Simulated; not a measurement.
Starting structure for Cl on the 1x1 (01-12) surface of corundum (cut with top plane 2 O), one in a 1x1 cell, started at the site 'over O at depth 0.9 Å'.

Host crystal: corundum, with a band gap (PBE, scalar-relativistic without spin-orbit coupling).

```xyz
31
Lattice="4.8088 0.0000 0.0000 0.0000 5.1816 0.0000 0.0000 0.0000 28.5000" Properties=species:S:1:pos:R:3 pbc="T T T"
O      3.1796     4.4207     9.7027
O      4.0335     1.8299     9.7027
Al     2.5476     0.9250    10.1170
Al    -0.1432     3.5158    10.1170
O      1.4614     2.4171    10.6262
O      0.9430     5.0079    10.6262
Al     2.3856     3.8731    11.4045
Al     0.0188     1.2823    11.4045
O      3.1467     0.5378    11.8614
O      4.0664     3.1286    11.8614
O      0.7477     1.3733    13.1516
O      1.6567     3.9641    13.1516
Al    -0.0028     3.1858    13.5471
Al     2.4071     0.5950    13.5471
O      3.8713     4.6425    14.2500
O      3.3419     2.0517    14.2500
Al    -0.0028     0.9175    14.9529
Al     2.4071     3.5083    14.9529
O      0.7477     2.7300    15.3484
O      1.6567     0.1392    15.3484
O      3.1467     3.5655    16.6386
O      4.0664     0.9747    16.6386
Al     2.3856     0.2302    17.0955
Al     0.0188     2.8210    17.0955
O      1.4614     1.6862    17.8738
O      0.9430     4.2770    17.8738
Al     2.5476     3.1783    18.3830
Al    -0.1432     0.5875    18.3830
O      3.1796     4.8642    18.7973
O      4.0335     2.2734    18.7973
Cl     1.4614     1.6862    19.7373
```

These are PBE (plane waves to 420 eV, PAW) values and carry that method's errors.

Model: 31-atom slab, 9.1 Å thick at the start under the adsorbate (thin: gaps and levels are the slab's own), 4x4x1 mesh, Fermi-Dirac 0.01 eV, dipole correction, 14 atoms held, the rest relaxed; no symmetry held; spin-polarised, no spin-orbit, no U, no dispersion correction. Held atoms (counted from 1): 1, 2, 3, 4, 5, 6, 7, 8, 9, 10, 11, 12, 13, 14.

### Question
Which atoms move most when this structure relaxes, how far, and what energy is gained?

### Answer
the energy falls by 2.83 eV. The run ends with a moment of 1.0 μB a cell. At the end it is bonded to Al. In PBE it is, or lies within 0.03 eV of, the lowest of the starts that converged. Moves over a fifth of the largest (Å, atoms counted from 1):

```json
[
 {"atom": "Cl31", "Δx": "-0.26", "Δy": "1.25", "Δz": "0.80"}
]
```

Path of the relaxation:

| step | E − E_final (eV) | largest force component (eV/Å) |
|---|---|---|
| 1 | 2.828 | 7.640 |
| 3 | 0.933 | 1.537 |
| 5 | 0.453 | 0.522 |
| 7 | 0.280 | 0.324 |
| 9 | 0.082 | 0.278 |
| 11 | 0.011 | 0.216 |
| 14 | 0.000 | 0.063 |
| 16 | 0.000 | 0.018 |
